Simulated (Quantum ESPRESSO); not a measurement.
# Several settings converged on ScCuS2 (P3m1, 4 atoms in the cell)

```xyz
4
Lattice="3.7492 0.0000 0.0000 -1.8746 3.2469 0.0000 0.0000 0.0000 6.0130" Properties=species:S:1:pos:R:3 pbc="T T T"
Sc     0.0000     0.0000     0.0641
Cu     0.0000     2.1646     2.4083
S      1.8746     1.0823     1.5770
S      0.0000     2.1646     4.6761
```

Base method: LDA (PZ), GBRV 1.5 ultrasoft (LDA) pseudopotentials (plane waves; Quantum ESPRESSO).

Base settings: ecutwfc = 50 Ry; ecutrho = 400 Ry; occupations = smearing; smearing = fermi-dirac; degauss = 0.00147 Ry; potentials = {Sc: sc_lda_v1.uspp.F.UPF, Cu: cu_lda_v1.2.uspp.F.UPF, S: s_lda_v1.4.uspp.F.UPF}; K_POINTS = automatic 3 3 2 0 0 0; conv_thr = 1e-11 Ry; mixing_beta = 0.7.

The count of work is k-points × plane waves × bands × iterations; it is no time. Core times come from one kind of shared machine, to one figure; runs under 30 s give none.

**The plane-wave cutoff**

Moved along: ecutrho.

The second cell is the first with its lattice scaled by 0.98.

The mesh stays at the base's, so the ladder's end is converged at best in this setting alone.

Only quantities that move along the ladder and can be compared are tabulated; the gap is left out on so coarse a mesh.

```csv
ecutwfc,free energy less the last step's (meV/atom),energy of the compressed cell less the first (meV/atom),pressure (GPa),largest difference of a force vector from the last step's (eV/Å),count of work / last,core time / last (rough)
17.5 Ry,27859.93,199.78,-1035.57,0.730,0.050,–
22 Ry,5755.79,-262.62,-271.40,0.317,0.037,–
28 Ry,608.28,-42.71,-45.68,0.057,0.077,–
35 Ry,38.02,-27.18,-9.11,0.005,0.12,0.1
45 Ry,15.69,-27.33,-6.85,0.001,0.16,0.1
50 Ry,11.44,-27.36,-6.90,0.001,0.23,0.2
120 Ry,0.00,-27.23,-6.70,0.000,1.0,1
```

Coarsest ecutwfc that holds the pressure within 0.5 GPa of the last step, with all finer ones: 45 Ry, at 0.16 of the last step's count of work and about 0.1 of the last step's time; the step before is off by 2.4 GPa.

Coarsest ecutwfc that holds the forces within 0.01 eV/Å of the last step, with all finer ones: 35 Ry, at 0.12 of the last step's count of work and about 0.1 of the last step's time; the step before is off by 0.057 eV/Å.

Coarsest ecutwfc that holds the free energy within 5 meV/atom: not settled: the last two steps still differ by 11 meV/atom, over half the tolerance, so the ladder does not show it.

At the lowest cutoff the pressure lies 1030 GPa under the last step's, the usual sign of Pulay stress in an incomplete plane-wave basis.

**The cutoff for other potential files**

Level: DFT, LDA (PZ), plane waves, PSlibrary PAW (LDA) pseudopotentials.

In this ladder: pseudopotentials = {Sc: Sc.pz-spn-kjpaw_psl.1.0.0.UPF, Cu: Cu.pz-dn-kjpaw_psl.1.0.0.UPF, S: S.pz-n-kjpaw_psl.1.0.0.UPF}. Moved along: ecutrho.

The second cell is the first with its lattice scaled by 0.98.

The mesh stays at the base's, so the ladder's end is converged at best in this setting alone.

Only quantities that move along the ladder and can be compared are tabulated; the gap is left out on so coarse a mesh.

```csv
ecutwfc,free energy less the last step's (meV/atom),energy of the compressed cell less the first (meV/atom),pressure (GPa),largest difference of a force vector from the last step's (eV/Å),count of work / last,core time / last (rough)
25 Ry,1280.25,-36.53,-61.70,0.098,0.11,–
30 Ry,293.44,-31.93,-21.67,0.034,0.14,–
38 Ry,46.71,-27.16,-7.79,0.010,0.18,–
55 Ry,14.88,-26.88,-7.03,0.010,0.31,0.4
82 Ry,1.20,-27.55,-6.75,0.000,0.64,0.7
110 Ry,0.00,-27.58,-6.73,0.000,1.0,1
```

Coarsest ecutwfc that holds the forces within 0.005 eV/Å of the last step, with all finer ones: 82 Ry; the step before is off by 0.010 eV/Å.

Coarsest ecutwfc that holds the free energy within 5 meV/atom of the last step, with all finer ones: 82 Ry; the step before is off by 15 meV/atom.

Coarsest ecutwfc that holds the pressure within 0.05 GPa of the last step, with all finer ones: 82 Ry; the step before is off by 0.30 GPa.

At the lowest cutoff the pressure lies 55.0 GPa under the last step's, the usual sign of Pulay stress in an incomplete plane-wave basis.

**The relaxed cell against the cutoff**

On ScCuS₂ (P3m1, 4 atoms in the cell): atoms on their sites.

In this ladder: calculation = vc-relax; tprnfor = default; tstress = default. Moved along: ecutrho.

The mesh stays at the base's, so the ladder's end is converged at best in this setting alone.

Only quantities that move along the ladder and can be compared are tabulated; the gap is left out on so coarse a mesh.

```tsv
ecutwfc	relaxed volume (Å³/atom)	relaxation steps	core time / last (rough)
25 Ry	14.211	8	0.1
35 Ry	16.899	9	0.2
50 Ry	17.016	8	0.4
75 Ry	17.027	8	0.6
100 Ry	17.042	7	1
```

Coarsest ecutwfc that holds the relaxed volume within 0.085 Å³/atom of the last step, with all finer ones: 50 Ry, at about 0.4 of the last step's time; the step before is off by 0.14 Å³/atom.

At the lowest cutoff the cell relaxes to a volume 17 % smaller than at the highest.

On the base run: the starting cell comes from a database of computed structures (which also holds hypothetical and non-ambient phases and stackings), without a prior relaxation at this level. Its lattice was rescaled by up to half a per cent. One atom was moved a little off its site on purpose.
